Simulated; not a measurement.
We look at the formation energy of BeS (P4/nmm) from the elements. Reaction: S (Fddd) + Be (hcp) → BeS (P4/nmm). The sign is products less reactants. The value is per atom of the solid.

BeS (P4/nmm), 8 atoms in the cell; this is a structure built by hand that this text hasn't matched to a measured one, k-point mesh 12×10×4 on the run's own vectors.
```yaml
crystal:
  lattice:
    - [0.00000, 3.43753, 0.00000]
    - [0.00000, 0.00000, 3.43754]
    - [10.37682, 0.00000, 0.00000]
  atoms:
    - { symbol: Be, position: [0.25000, 0.74997, 0.25000] }
    - { symbol: Be, position: [0.75000, 0.24997, 0.25000] }
    - { symbol: Be, position: [0.75000, 0.25003, 0.75000] }
    - { symbol: Be, position: [0.25000, 0.75003, 0.75000] }
    - { symbol: S, position: [0.25000, 0.25003, 0.86767] }
    - { symbol: S, position: [0.75000, 0.75003, 0.63233] }
    - { symbol: S, position: [0.75000, 0.74997, 0.13233] }
    - { symbol: S, position: [0.25000, 0.24997, 0.36767] }
```

S (Fddd), 32 atoms in the cell, k-point mesh 4×4×4 on the run's own vectors. Conventional cell: a = 10.3211 Å, b = 12.6924 Å, c = 24.3750 Å, α = β = γ = 90.00°.

Be (hcp, P6₃/mmc), 2 atoms in the cell, k-point mesh 30×30×16 on the run's own vectors. Conventional cell: a = b = 2.2158 Å, c = 3.4965 Å, α = β = 90.00°, γ = 120.00°.

Computed with an electronic-structure code (plane waves, PAW), the program's default PAW set, cutoff 500 eV. The structures are at rest with PBE+D3(BJ); other levels are single points on them. Neutral cells; Fermi-Dirac smearing of at most 0.10 eV in the solids, energies taken to zero width. The lattices are those relaxed with PBE+D3(BJ), so at other levels the solids can be strained. Larger cells are relaxed from a start prepared with the learned potential CHGNet, on a coarser mesh till forces fall under 0.03 eV/Å, which some starts already meet. Nuclei at rest; no vibrational terms. The structures are the rest points that the relaxations reached, not proven lowest.

Problem. Estimate the value that r2SCAN+D4 returns for this input.

Solution. -1.04 eV/atom, for S (Fddd) + Be (hcp) → BeS (P4/nmm).

The program is a code for electronic structure.
